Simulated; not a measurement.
System: N vacancy in rock-salt TiN (neutral cell). Level of theory: PBE, PAW (plane waves to 420 eV).

Cell of 64 host sites held at the relaxed PBE lattice; a 3×3×3 k-point mesh shifted by half a step; Fermi-Dirac width 0.10 eV, spin-restricted; finite-size errors left in. Static, classical nuclei. Forms of the defect that were not tried may lie lower.

Barriers: single points on a 4×4×4 k-point mesh shifted by half a step at the bands' geometries.

The only route run: a nearby N atom hops onto the vacant site; the atom moves 2.98 Å along (0.00, 0.50, 0.50) of the unit cell; the moving atom starts and ends with neighbours 2 Ti at 2.11, 2 Ti at 2.12, 2 Ti at 2.13 Å. Its barrier is 3.52 eV. The saddle point's order was not checked, and it lies on a symmetry element of the cell, where a band can be held. The defect has 12 equivalent sites to jump to, 3.00 Å away. Attempt frequency: take 10 THz as a typical guess.

**Question.** Estimate the defect's diffusion coefficient at 800 K, how far it wanders in 1 h, and how much an error of 0.1 eV in the barrier would matter.

**Answer.** kT = 0.0689 eV, so each jump happens at Γ = ν exp(−E/kT) = 1.0e13 × exp(−51.06) ≈ 6.7e-10 s⁻¹. For uncorrelated jumps in a cubic host D = z λ² Γ / 6 = 12 × (3.00e-8 cm)² × 6.7e-10 / 6 ≈ 1.2e-24 cm²/s. The root-mean-square distance is √(6Dt) ≈ 0.002 nm, less than one jump, so the defect is frozen in. An error of 0.1 eV changes D by a factor exp(0.1/kT) ≈ 4.3, and the distance by its square root. This is the isolated defect's own diffusivity; trapping, its concentration and zero-point motion are left out.
